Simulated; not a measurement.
The reference is SnTe in the rock salt structure (space group Fm-3m, No. 225; a = 6.409 Å).

Method: Kohn–Sham DFT with the PBE functional, run with PAW and 420 eV plane waves, without spin-orbit coupling.

Base values:

| Property | Value |
|---|---|
| Valley order | L along ⟨111⟩ 0.05 eV; a point along ⟨110⟩, about 0.6 Å⁻¹ from Γ 0.58 eV; a point along ⟨100⟩, about 0.3 Å⁻¹ from Γ 1.02 eV |

Modification: the cell is scaled by 1.0300 in all directions, atoms relaxed at fixed cell.

**Question.** Estimate the effect on the valley order, mean gap deformation potential ΔEg/Δln V and energy relative to the base.

**Answer.** The valley order (the lowest conduction-band minima on the path, energy above the VBM, named in the base's zone) goes from L along ⟨111⟩ 0.05 eV; a point along ⟨110⟩, about 0.6 Å⁻¹ from Γ 0.58 eV; a point along ⟨100⟩, about 0.3 Å⁻¹ from Γ 1.02 eV to L along ⟨111⟩ 0.28 eV; a point along ⟨110⟩, about 0.6 Å⁻¹ from Γ 0.74 eV; a point along ⟨100⟩, about 0.3 Å⁻¹ from Γ 1.11 eV; the mean gap deformation potential ΔEg/Δln V is +2.5 eV; the energy increases by 30 meV/atom.

Spin-orbit coupling, left out here, inverts the band edges at L in rock salt SnTe, so the real gap first shrinks on expansion; the positive deformation potential holds only for the calculation without it. The scaled cell carries an imposed strain. Whether these cells are dynamically stable was not tested. A zero or small gap of SnTe can be the functional's error rather than a property of the material.
